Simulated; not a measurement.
```yaml
crystal:
  lattice:
    - [5.47004, -0.00003, 0.00399]
    - [5.46989, 10.94007, -0.03083]
    - [1.15409, 1.51457, 28.45860]
  atoms:
    - { symbol: Si, position: [0.07121, 0.97757, 0.06934] }
    - { symbol: Si, position: [0.30670, 0.21682, 0.06514] }
    - { symbol: Si, position: [0.54516, 0.47209, 0.07079] }
    - { symbol: Si, position: [0.82427, 0.71703, 0.07545] }
    - { symbol: Si, position: [0.16480, 0.11228, 0.01059] }
    - { symbol: Si, position: [0.25660, 0.40993, 0.02823] }
    - { symbol: Si, position: [0.80134, 0.57227, 0.02764] }
    - { symbol: Si, position: [0.09979, 0.79733, 0.03834] }
    - { symbol: Si, position: [0.55757, 0.95620, 0.16552] }
    - { symbol: Si, position: [0.79663, 0.20495, 0.16585] }
    - { symbol: Si, position: [0.05775, 0.44869, 0.16603] }
    - { symbol: Si, position: [0.30666, 0.70795, 0.16903] }
    - { symbol: Si, position: [0.67692, 0.08972, 0.11576] }
    - { symbol: Si, position: [0.92855, 0.33201, 0.11591] }
    - { symbol: Si, position: [0.18844, 0.58665, 0.12354] }
    - { symbol: Si, position: [0.42853, 0.83795, 0.11841] }
    - { symbol: Si, position: [0.04713, 0.94499, 0.26279] }
    - { symbol: Si, position: [0.29551, 0.18994, 0.26275] }
    - { symbol: Si, position: [0.54697, 0.44279, 0.26240] }
    - { symbol: Si, position: [0.79817, 0.69150, 0.26273] }
    - { symbol: Si, position: [0.17470, 0.07430, 0.21311] }
    - { symbol: Si, position: [0.42442, 0.32156, 0.21530] }
    - { symbol: Si, position: [0.68170, 0.57207, 0.21447] }
    - { symbol: Si, position: [0.92293, 0.82643, 0.21560] }
    - { symbol: Si, position: [0.54658, 0.92624, 0.35866] }
    - { symbol: Si, position: [0.78118, 0.18320, 0.35856] }
    - { symbol: Si, position: [0.04602, 0.42802, 0.35879] }
    - { symbol: Si, position: [0.28194, 0.68165, 0.35889] }
    - { symbol: Si, position: [0.66736, 0.06110, 0.31104] }
    - { symbol: Si, position: [0.91845, 0.31115, 0.31052] }
    - { symbol: Si, position: [0.16896, 0.56121, 0.31070] }
    - { symbol: Si, position: [0.41667, 0.81087, 0.31051] }
    - { symbol: Si, position: [0.03629, 0.92036, 0.45290] }
    - { symbol: Si, position: [0.27676, 0.16479, 0.45305] }
    - { symbol: Si, position: [0.53997, 0.42375, 0.45653] }
    - { symbol: Si, position: [0.77378, 0.65942, 0.45650] }
    - { symbol: Si, position: [0.15980, 0.04929, 0.40349] }
    - { symbol: Si, position: [0.41315, 0.30087, 0.40944] }
    - { symbol: Si, position: [0.65984, 0.54897, 0.40431] }
    - { symbol: Si, position: [0.90728, 0.79516, 0.40953] }
    - { symbol: Si, position: [0.61717, 0.87111, 0.54394] }
    - { symbol: Si, position: [0.68107, 0.19024, 0.54262] }
    - { symbol: Si, position: [0.18160, 0.35208, 0.55172] }
    - { symbol: Si, position: [0.11588, 0.70606, 0.54805] }
    - { symbol: Si, position: [0.65239, 0.03577, 0.49958] }
    - { symbol: Si, position: [0.91833, 0.28918, 0.50321] }
    - { symbol: Si, position: [0.15183, 0.53386, 0.50571] }
    - { symbol: Si, position: [0.38897, 0.78408, 0.50274] }
    - { symbol: Sc, position: [0.48489, 0.18740, 0.62669] }
    - { symbol: Sc, position: [0.17753, 0.51967, 0.61713] }
    - { symbol: Sc, position: [0.84925, 0.84037, 0.62555] }
    - { symbol: Sc, position: [0.41596, 0.00224, 0.71562] }
    - { symbol: Sc, position: [0.08779, 0.33703, 0.71477] }
    - { symbol: Sc, position: [0.75316, 0.67011, 0.71523] }
    - { symbol: Sc, position: [0.76975, 0.16562, 0.75272] }
    - { symbol: Sc, position: [0.44403, 0.49832, 0.75325] }
    - { symbol: Sc, position: [0.10391, 0.83037, 0.75420] }
    - { symbol: Sc, position: [0.69342, 0.98317, 0.84633] }
    - { symbol: Sc, position: [0.36206, 0.31988, 0.84396] }
    - { symbol: Sc, position: [0.02599, 0.65612, 0.84520] }
    - { symbol: Sc, position: [0.03879, 0.14902, 0.88203] }
    - { symbol: Sc, position: [0.71823, 0.47938, 0.88209] }
    - { symbol: Sc, position: [0.37442, 0.81410, 0.88532] }
    - { symbol: Sc, position: [0.95204, 0.97882, 0.97210] }
    - { symbol: Sc, position: [0.65709, 0.29519, 0.96955] }
    - { symbol: Sc, position: [0.30635, 0.62179, 0.97716] }
    - { symbol: Si, position: [0.99348, 0.17608, 0.65601] }
    - { symbol: Si, position: [0.67044, 0.51454, 0.65361] }
    - { symbol: Si, position: [0.33667, 0.84255, 0.65611] }
    - { symbol: Si, position: [0.90344, 0.00610, 0.68037] }
    - { symbol: Si, position: [0.57340, 0.34522, 0.67919] }
    - { symbol: Si, position: [0.24243, 0.67188, 0.68157] }
    - { symbol: Si, position: [0.28838, 0.15897, 0.78804] }
    - { symbol: Si, position: [0.95722, 0.49432, 0.78770] }
    - { symbol: Si, position: [0.61781, 0.82745, 0.78851] }
    - { symbol: Si, position: [0.17350, 0.99021, 0.81064] }
    - { symbol: Si, position: [0.84762, 0.32380, 0.80904] }
    - { symbol: Si, position: [0.51432, 0.65772, 0.81082] }
    - { symbol: Si, position: [0.55264, 0.14562, 0.91597] }
    - { symbol: Si, position: [0.23480, 0.47661, 0.91507] }
    - { symbol: Si, position: [0.88916, 0.80761, 0.92234] }
    - { symbol: Si, position: [0.45107, 0.97597, 0.94422] }
    - { symbol: Si, position: [0.13107, 0.31085, 0.94027] }
    - { symbol: Si, position: [0.79217, 0.63397, 0.94349] }
```

The first 48 atoms are the substrate (Si), the rest the film (ScSi).

Methods: PBE (plane waves to 420 eV, PAW); r2SCAN (plane waves to 500 eV, PAW). Geometries and values that name no level are of the first. Spin–orbit coupling is left out; the runs are not spin-polarised; PBE gaps are too small against experiment. Its k-point mesh 5×3×1, Fermi–Dirac width 0.05 eV.

### Question
Describe the bonding at the interfaces and give the barriers.

### Answer
A periodic stack without vacuum, ScSi (1 1 0) on silicon (0 0 1) (film strained to the substrate, started from cuts of the bulks and a machine-learned relaxation; slabs Si48 and Sc18Si18, which can lie off the formulas): substrate slab Si48, film Sc18Si18, surface cells [[0, -1], [4, 1]] and [[0, -1], [3, -1]], film strained by -0.6 and +2.4 %, outermost planes Si/Si and Sc/Sc as cut, which need not be the usual terminations and can put a slab off its formula.
interface area: 59.8 Å²
period: 28.46 Å
heights between the nearest atoms of the two slabs at the two interfaces: 1.86 and 0.95 Å
Sc–Si contacts across the interfaces within 1.22 times the sum of covalent radii: 17, mean 2.85 Å
Si–Si contacts across the interfaces within 1.22 times the sum of covalent radii: 2, mean 2.52 Å
hole barrier (PBE, at the middle of a substrate layer that carries a field): 0.16 eV
electron barrier (PBE, at the middle of a substrate layer that carries a field): 0.45 eV
hole barrier (r2SCAN on the PBE geometry, at the middle of a substrate layer that carries a field): 0.24 eV
electron barrier (r2SCAN on the PBE geometry, at the middle of a substrate layer that carries a field): 0.56 eV
slope of the mean potential energy in the substrate: +2.9 MV/cm × e
